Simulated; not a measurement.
Cubic perovskite CsPbF₃, treated with r²SCAN+rVV10 (plane waves, PAW).

Settings: plane-wave cutoff 560 eV, 8×8×8 k mesh, Fermi–Dirac smearing 0.01 eV, scalar-relativistic PAW data made under PBE.

The cell is scaled about its equilibrium volume:

```
V (Å³/atom)  P (GPa)  direct gap at Γ (eV)  smallest gap on the k mesh (eV)
-----------  -------  --------------------  -------------------------------
20.809          3.50                 8.866                            2.717
21.252          2.19                 8.830                            2.831
21.695          1.03                 8.794                            2.938
22.137          0.00                 8.758                            3.038
22.580         -0.92                 8.672                            3.131
23.023         -1.74                 8.553                            3.218
23.466         -2.47                 8.438                            3.299
```

The fundamental gap (3.04 eV at the equilibrium volume, with added k points) lies elsewhere than Γ–Γ.

Spin–orbit coupling is not included; with these elements it can move the gap by several tenths of an eV or more.
